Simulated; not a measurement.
A user runs the unnamed code on CrI3 (R-3, 8 atoms in the cell) and asks whether the run is sound. The aim is a self-consistent single point with DFT, PBE, plane waves, default PAW files.

Cell that was meant: a = 7.1984 Å, b = 7.1984 Å, c = 7.1984 Å, α = 54.83°, β = 54.83°, γ = 54.83°.

Part of the input:

Unnamed-code input:
```yaml
    - { symbol: I, position_ang: [2.210814, -0.001914, 10.583699] }
    - { symbol: I, position_ang: [-1.103749, 1.915578, 10.583699] }
    - { symbol: I, position_ang: [-1.107064, -1.913664, 10.583699] }
total_charge: -1.0
kpoints:
  mp_grid: { grid: [3, 3, 3] }
hamiltonian:
```

The program printed (abridged):

```
WARN basis.ecutwfc = 420 eV, the default
WARN dft: RAYON_NUM_THREADS=1 ignored (pool sized by the plan → 1); use --threads N
   [... lines left out ...]
Magnetic group: BNS 148.17 (UNI 1247), of the structure as read, at distance tolerance 6.1e-5 Å
k-points: 6 of 27
Initial density: superposition of atomic densities (chi_scale 0.1, normalization cell, long waves kept (reshape's long-wave potential 0.05 eV rms))
Starting moments: Σ|m| = 6 μB on 2 of 8 sites
Initial wavefunctions: pseudopotential atomic-orbital guess
Eigensolver: davidson
Functional: x = pbe(κ = 0.804, μ = 0.2195149727645171), c = pbe(β = 0.06672455060314922)
SCF iter   1: F=—  HF=-51828.339894 eV  |F-HF|=—  |Δ(HF+E_count)|=         —  Δρ=3.67e-2 (↑3.67e-2 ↓2.86e-2)  dr2=1.04e1  dr2_m=1.26e0  M=6.996 μB ∫|m|=7.465 μB  β_m=0.30  ethr=3.10e-3  ⟨swp⟩=7.4  Hψ=4066  notcnv=0  defer=24
Mixer restart at iter 1: flushing history
all-band conjugate gradients solve this SCF's bands
preconditioner: auto → Kerker (q_TF=auto, 2.480 Å⁻¹)
   [... lines left out ...]
SCF iter  13: F=—  HF=-51825.437668 eV  |F-HF|=—  |Δ(HF+E_count)|=   9.69e-8  S|Δr|=    0.00e0  Δρ=4.74e-6 (↑4.74e-6 ↓1.71e-6)  dr2=1.19e-7  dr2_m=5.41e-9  M=7.000 μB ∫|m|=7.658 μB  β_m=0.88  ethr=1.02e-9  ⟨swp⟩=1.5  Hψ=953  notcnv=0  defer=96
SCF iter  14: F=-51825.437668 eV  HF=-51825.437668 eV  |F-HF|=6.55e-11  |Δ(HF+E_count)|=   2.95e-9  S|Δr|=    0.00e0  Δρ=3.37e-7 (↑3.37e-7 ↓2.82e-7)  dr2=9.63e-10  dr2_m=7.99e-12  M=7.000 μB ∫|m|=7.658 μB  ethr=7.63e-11  ⟨swp⟩=14.8  Hψ=5253  notcnv=0
SCF 1 converged in 14 iterations: F = -51825.437668 eV  dr2 = 9.63e-10
Stability not checked (fill_not_monotonic)
Magnetization: 7.0000 μB (69.0000 up, 62.0000 down)
Absolute magnetization: 7.6644 μB (∫|ρ↑−ρ↓|, with the PAW one-centre terms)
Spin contamination: 0.2017 ħ² per cell (⟨S²⟩ above its minimum at these occupations)
Per-site moments (μB) at R_I (Å): [(3.2553289448096554, 1.1280200591828136), (3.255328944809655, 1.1280200591828136), (-0.02738016740481718, 1.1280200591828136), (-0.0273801674048175, 1.1280200591828136), (-0.027380167404817156, 1.1280200591828138), [...]
   [... lines left out ...]
Free energy (F): -51825.437668 eV
Fermi energy:    10.110179 eV
   [... lines left out ...]
  atom   8  I      0.08028692    -0.07019404     0.45633759
--- Stress (GPa, compression-positive) ---
        5.740044      -0.000000       0.000000
        0.000000       5.740044      -0.000000
        0.000000      -0.000000       5.739665
  P = ⅓ Tr σ = 5.7399 GPa (57.399 kbar)
  The stress holds the Pulay correction. Without it, at fixed plane waves, as pw.x and ABINIT print it: P = 5.7137 GPa
```

Q: Is anything amiss in this input, and did it matter?

A: The run is not sound. The fault is an unintended net charge. A charged periodic cell changes the electron count and is neutralised by a uniform background, so energy, forces and pressure belong to another system. To fix it, remove the charge. The run converged in 14 iterations without an error; against the sound input the pressure goes from 3.65 to 5.74 GPa, the largest force goes from 0.774 to 0.469 eV/Å and the size of the net moment goes from 0.75 to 0.87 μB/atom.

An input that runs soundly differs in these lines (not the only fix; some lines may just follow from the change or write a value another way):
```diff
-total_charge: -1.0
```

With that input, the run converged in 12 iterations: free energy E − TS (on the zero of these files) -51835.3645 eV; pressure 3.65 GPa; largest force (vector length) 0.774 eV/Å; size of the cell's spin moment 6.00 μB (DFT, PBE, plane waves, default PAW files).

On the sound input: the starting cell was generated: these elements placed on a structure prototype, without a prior relaxation; it need not be a known phase or ordering of this composition. Its lattice was rescaled by a random factor within 2.5 % of one. The magnetic order is the one reached from the typed start; others were not searched systematically. With a pressure of about 4 GPa the cell is away from its equilibrium volume at this level. The unnamed code's pressure includes its estimate of the finite-basis (Pulay) stress.
